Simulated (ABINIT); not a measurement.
ABINIT 10.0.3, DFT, PBE, plane waves, JTH v2.0 PBE PAW: wurtzite ZnO (Zn4O4), 8 atoms. Basis and mesh were picked for this test and aren't claimed converged.

| Property | Result |
|---|---|
| cell | 6.50, 3.25, 5.21 Å; 90, 90, 120° |
| task | scf |
| ecut | 22 Ha |
| pawecutdg | 44 Ha |
| nband | 40 |
| k mesh (ngkpt) | 6×6×6 |
| shiftk | 0×0×0 |
| nstep | 100 |
| tolvrs | 1e-09 |
| occopt | 7 |
| tsmear | 0.002 Ha |
| diemac | 12 |
| prtwf | 0 |
| prtden | 0 |
| paral_kgb | 1 |
| ranks over k-points and spins (np_spkpt) | 8 |
| ranks over bands (npband) | 1 |
| ranks over FFT planes (npfft) | 1 |
| bands a rank in one block (bandpp) | 40 |
| wfoptalg | 114 |
| nline | 4 (default) |
| iscf | 17 (default) |
| npulayit | 7 (default) |
| diemix | 0.7 (default) |
| dielng | 1.07748 (default) |
| kptopt | 1 (default) |
| k-points after symmetry | 64 |
| bands | 40 |
| symmetry operations | 8 |

Machine: one whole node, AMD EPYC (Zen 5), 96 cores on 1 socket, no SMT, 12 L3 cache groups; 94 cores' worth of CPU time may be used.

Run on 8 ranks × 4 threads, it takes 28 s from launch to exit:

```bash
OMP_NUM_THREADS=4 mpirun -np 8 abinit run.abi
```

From its output:

```
 Symmetries : the unit cell is not primitive
================================================================================
 Values of the parameters that define the memory need of the present run
     intxc =       0    ionmov =       0      iscf =      17    lmnmax =      18
     lnmax =       6     mgfft =      54  mpssoang =       3    mqgrid =    3177
     natom =       8  nloc_mem =       2    nspden =       1   nspinor =       1
    nsppol =       1      nsym =       8    n1xccc =       1    ntypat =       2
    occopt =       7   xclevel =       2
-    mband =          40        mffmem =           1         mkmem =           8
       mpw =        3192          nfft =       65610          nkpt =          64
Pmy_natom=         1
 PAW method is used; the additional fine FFT grid is defined by:
   mgfftf=        80    nfftf =    192000
================================================================================
P This job should need less than                      87.166 Mbytes of memory.
           bandpp          40
-          fftalg         312
           istwfk        2    0    0    1    0    0    0    0    0    0
            ngfft          54      27      45
          ngfftdg          80      40      60
-        np_spkpt           8
        paral_kgb           1
         wfoptalg         114
-   mpi_nproc: 8, omp_nthreads: -1 (-1 if OMP is not activated)
solver: {iscf: 17, nstep: 100, nline: 4, wfoptalg: 114, }
...
-<BEGIN_TIMER mpi_nprocs = 8, omp_nthreads = 1, mpi_rank = 0>
- cpu_time =           98.4, wall_time =           27.9
-
- routine                                    cpu     %          wall   %        number of calls
-                                                                                (-1=no count)
- fourwf%(pot)                             39.168   4.8         9.878   4.4            520
- nonlop(apply)                            33.516   4.1         8.449   3.8            520
- vtorho(MPI)                               4.892   0.6         1.722   0.8             11
- vtowfk(contrib)                           2.351   0.3         0.590   0.3             88
- mkrho/=                                   0.946   0.1         0.946   0.4             22
- xc:pot/=fourdp                            0.775   0.1         0.775   0.3             12
- pspini                                    0.614   0.1         0.614   0.3              1
- getghc(/=fourXX,nonlop,fock_XX)           0.432   0.1         0.105   0.0             -1
- fourdp                                    0.147   0.0         0.147   0.1            193
- ewald                                     0.130   0.0         0.130   0.1              1
- stress                                    0.097   0.0         0.097   0.0              1
- ewald2 (+vdw_dftd)                        0.091   0.0         0.091   0.0              1
- get_dtsets_pspheads                       0.088   0.0         0.022   0.0              1
- pawinit                                   0.079   0.0         0.079   0.0              2
- abinit(outvars)                           0.067   0.0         0.017   0.0              1
- pawmkrho                                  0.044   0.0         0.044   0.0             11
- pawdenpot                                 0.036   0.0         0.036   0.0             11
- prep_bandfft_tabs                         0.020   0.0         0.014   0.0             16
- abinit(init,iofn1,herald)                 0.016   0.0         0.004   0.0              1
- vtowfk(ssdiag)                            0.016   0.0         0.004   0.0             -1
- newkpt(excl. rwwf   )                     0.014   0.0         0.014   0.0             -1
- abinit(after driver)                      0.012   0.0         0.012   0.0              1
- forces                                    0.010   0.0         0.010   0.0              1
- pawdij/symdij                             0.010   0.0         0.010   0.0             11
- symrhg(no FFT)                            0.009   0.0         0.009   0.0             11
- mkffnl                                    0.008   0.0         0.005   0.0             16
- nhatgrid                                  0.008   0.0         0.008   0.0              2
- vtorho:pawmkrhoij                         0.008   0.0         0.008   0.0             11
- abinit(chkinp,chkvars)                    0.007   0.0         0.003   0.0              1
- vtowfk  (1)                               0.006   0.0         0.000   0.0             88
- setsym                                    0.003   0.0         0.003   0.0              1
- pawmkrho:symrhoij                         0.002   0.0         0.002   0.0             11
- others (128)                              0.001   0.0         0.001   0.0             -1
-<END_TIMER>
[partitions, summed over ranks]
 Partitioning of scfcv_core
- scfcv_core                              807.859  99.1       217.237  97.3              8
- scfcv_core(setvtr)                        1.812   0.2         1.812   0.8             88
- scfcv_core(loop, PAW)                     0.356   0.0         0.356   0.2             88
- scfcv_core(vtorho(f))                   793.553  97.4       203.012  91.0             88
- scfcv_core(mix den - newrho)              0.373   0.0         0.305   0.1             80
- scfcv_core(rhotov)                        6.456   0.8         6.457   2.9             80
- scfcv_core(just after scf)                0.075   0.0         0.067   0.0              8
- scfcv_core(afterscfloop)                  5.073   0.6         5.073   2.3              8
- scfcv_core(outscfcv)                      0.121   0.0         0.121   0.1              8
- subtotal                                807.859  99.1       217.237  97.3
 Partitioning of vtorho
- vtorho                                  793.553  97.4       203.012  91.0             88
- vtorho(bef. kpt  loop)                    0.126   0.0         0.126   0.1             88
- vtorho(bef. vtowfk)                       0.224   0.0         0.059   0.0            704
- vtowfk                                  756.635  92.8       191.571  85.8            704
- vtorho(MPI)                               9.937   1.2         2.978   1.3             88
- vtorho(mkrho 1)                          25.750   3.2         7.704   3.5             88
- vtorho(mkrho 2)                           0.723   0.1         0.494   0.2             88
- subtotal                                793.553  97.4       203.012  91.0
 Partitioning of vtowfk
- vtowfk                                  756.635  92.8       191.571  85.8            704
- vtowfk(2)                               736.587  90.4       186.551  83.6             -8
- prep_nonlop%vtowfk                       19.560   2.4         4.892   2.2            704
- vtowfk(3)                                 0.470   0.1         0.126   0.1             -8
- subtotal                                756.635  92.8       191.571  85.8
 Partitioning of getghc
- getghc                                  608.214  74.6       154.364  69.2           4160
- fourwf%getghc                           327.501  40.2        83.131  37.2           4160
- nonlop%getghc                           277.565  34.1        70.448  31.6           4160
- getghc(/=fourXX,nonlop,fock_XX)           3.148   0.4         0.785   0.4             -8
- subtotal                                608.214  74.6       154.364  69.2
```

Each time is the median wall time of two to five repeats, run one at a time on the otherwise empty machine; start-up is included. Processes are pinned to neighbouring cores unless said otherwise. The times hold for this build (conda-forge: MPICH, OpenBLAS, FFTW3, no OpenMP, no ScaLAPACK). Scratch files lie in a memory file system.

What holds this run back, and which change relieves it on the same cores with the result kept within 1.0 meV/atom in energy, 10 meV/Å in forces (largest component), 0.050 GPa in pressure?

The largest part is solving the bands at each k-point (vtowfk), 85 % of the time from launch to exit. Inside it, the FFT part of H·ψ (fourwf%getghc) takes 10 s of 24 s. One change that relieves it (others may too): going from 8 ranks × 4 threads, np_spkpt = 8 to 32 ranks, np_spkpt = 32, the fastest among the values tried that keep the result: 28 s to 13 s (2.2× as fast). The largest move is in solving the bands at each k-point (vtowfk): 24 s to 9.3 s. What the program resolved moves too: np_spkpt from 8 to 32. These two results differ by: energy equal as printed, forces (largest component) under 0.001 meV/Å, pressure equal as printed. Others tried: 16 ranks × 2 threads, np_spkpt = 16 (18 s); 4 ranks × 8 threads, np_spkpt = 4 (51 s). 1 further setting of this study gave no repeated timing (cut by our limit, run once, or disturbed). 2 planned settings were not run, for want of time.
